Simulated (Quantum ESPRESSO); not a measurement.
## How far to go with the SCF threshold: In (I4/mmm, 1 atom in the cell)

```
CELL_PARAMETERS angstrom
     -1.62987     1.62987     2.48243
      1.62987    -1.62987     2.48243
      1.62987     1.62987    -2.48243
ATOMIC_POSITIONS crystal
  In 0.00000 0.00000 0.00000
```

Computed with PBE, PSlibrary PAW (PBE) pseudopotentials (plane waves; Quantum ESPRESSO).

Base settings: ecutwfc = 50 Ry; ecutrho = 300 Ry; occupations = smearing; smearing = fermi-dirac; degauss = 0.0073499 Ry; potentials = {In: In.pbe-dn-kjpaw_psl.1.0.0.UPF}; K_POINTS = automatic 10 10 10 0 0 0; conv_thr = 1e-10 Ry; mixing_beta = 0.4.

The mesh stays at the base's, so the ladder's end is converged at best in this setting alone.

Only quantities that move along the ladder and can be compared are tabulated.

The count of work is k-points × plane waves × bands × iterations; it is no time. 

The starting cell has typed, rounded lattice constants, without a prior relaxation at this level. Its lattice was rescaled by up to half a per cent.

Steps (conv_thr): 0.0073 Ry; 0.00073 Ry; 7.3e-05 Ry; 7.3e-06 Ry; 7.3e-07 Ry; 7.3e-08 Ry; 7.3e-09 Ry; 1e-10 Ry; 7.3e-12 Ry; 7.3e-14 Ry.

What is the coarsest conv_thr that holds the free energy within 1 meV/atom of the last step, with all finer ones?

0.00073 Ry, at 0.30 of the last step's count of work; the step before is off by 25 meV/atom.

What is the coarsest conv_thr that holds the pressure within 0.1 GPa of the last step, with all finer ones?

7.3e-09 Ry; the step before is off by 0.21 GPa.

| conv_thr | free energy less the last step's (meV/atom) | pressure (GPa) | count of work / last |
|---|---|---|---|
| 0.0073 Ry | 25.25 | -84.40 | 0.10 |
| 0.00073 Ry | 0.19 | 1.49 | 0.30 |
| 7.3e-05 Ry | 0.02 | -0.55 | 0.40 |
| 7.3e-06 Ry | 0.02 | -0.55 | 0.40 |
| 7.3e-07 Ry | 0.00 | 0.32 | 0.50 |
| 7.3e-08 Ry | 0.00 | -0.21 | 0.60 |
| 7.3e-09 Ry | 0.00 | 0.02 | 0.70 |
| 1e-10 Ry | 0.00 | -0.01 | 0.80 |
| 7.3e-12 Ry | 0.00 | -0.01 | 0.80 |
| 7.3e-14 Ry | 0.00 | -0.01 | 1.0 |

Two neighbours can agree and both be off: 7.3e-05 Ry and 7.3e-06 Ry differ by 0.00 GPa in the pressure, yet lie about 0.54 GPa from the last step.
